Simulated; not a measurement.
zinc blende MgTe, (001) cell, strained to CdSe (MgTe held in this type, which need not be the stable form; held in plane at the lattice of CdSe): strain -4.81 and -4.81 % in plane, +5.87 % along the normal after relaxing.

```xyz
4
Lattice="4.3817 0.0000 0.0000 0.0000 4.3817 0.0000 0.0000 0.0000 6.8923" Properties=species:S:1:pos:R:3 pbc="T T T"
Mg     0.0000     0.0000     0.0000
Te     2.1908     0.0000     1.7231
Mg     2.1908     2.1908     3.4461
Te     0.0000     2.1908     5.1692
```

Methods: PBE (plane waves to 420 eV, PAW); PBE with spin-orbit coupling (plane waves to 420 eV, PAW); HSE06 (plane waves to 420 eV, PAW). Geometries and values that name no level are of the first. Values not marked SOC have no spin–orbit coupling. Its k-point mesh 7×7×5, Fermi–Dirac width 0.01 eV. HSE06 ran on meshes of its own (5×5×3); its edges and gaps are taken over the mesh and over extra points off it, mostly where PBE has its edges.

All levels ran on one geometry.

```csv
level,mesh,gap (eV),valence edge over the mean potential (eV),conduction edge (eV)
PBE,7×7×5,2.31,-0.08,2.23
HSE06,5×5×3,?,?,?
PBE+SOC,7×7×5,2.05,0.19,2.24
```

Fill in the missing entries.


- HSE06, gap (eV): 3.16
- HSE06, valence edge over the mean potential (eV): -0.61
- HSE06, conduction edge (eV): 2.55
